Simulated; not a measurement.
Strongest site found for several adsorbates on bcc Ta (110).

Level of theory: PBE (plane waves to 420 eV, PAW).

Counted are starts at which the adsorbate stayed whole and on top. Thin slabs; no dispersion, zero-point or thermal terms; negative values mean binding.

```tsv
adsorbate, area an adsorbate	reference	bonded to	E_ads (eV)	shortest bond to the host (Å)
Sn, 31 Å²	an atom of beta tin	4 Ta	-0.81	2.88
Br, 8 Å²	½ Br2(g)	3 Ta	?	2.61
Si, 8 Å²	an atom of silicon	3 Ta	?	?
Sn, 70 Å²	an atom of beta tin	4 Ta	-0.86	2.86
Si, 31 Å²	an atom of silicon	4 Ta	?	2.52
NH3, 31 Å²	NH3(g)	Ta	-0.77	2.33
Br, 31 Å²	½ Br2(g)	4 Ta	?	2.68
```

Some entries are withheld; supply them.


- Br, 8 Å², E_ads (eV): -1.27
- Si, 8 Å², E_ads (eV): -0.59
- Si, 8 Å², shortest bond to the host (Å): 2.70
- Si, 31 Å², E_ads (eV): -0.50
- Br, 31 Å², E_ads (eV): -2.92
